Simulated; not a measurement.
CsCl-type NiAl was calculated with LDA (PAW).

Run with plane-wave cutoff 520 eV, 22×22×22 k mesh, Fermi–Dirac smearing of 0.075 eV, no spin polarisation, scalar-relativistic PAW data made under PBE.

Computed at the level's own relaxed cell.

Hill averages of the elastic tensor: K = 186.0 GPa, G = 84.1 GPa. Volume 11.362 Å³/atom, mean atomic mass 42.837 u.

Work out the density, the sound velocities of a polycrystal and the elastic Debye temperature, and Pugh's ratio at this level.

ρ = 1.66054 × 42.837/11.362 = 6.261 g/cm³. v_l = √[(K + 4G/3)/ρ] = 6.901 km/s and v_t = √(G/ρ) = 3.665 km/s. The mean follows from 3/v_m³ = 1/v_l³ + 2/v_t³: v_m = 4.096 km/s. Θ_D = (ħ/k_B) v_m (6π²/V)^(1/3) = 76.38 K Å s/km × 4.096 × 1.7338 Å⁻¹ = 542 K, counting all atoms of the cell. K/G = 2.21, to be set beside Pugh's rough bound of 1.75 between brittle and ductile metals.
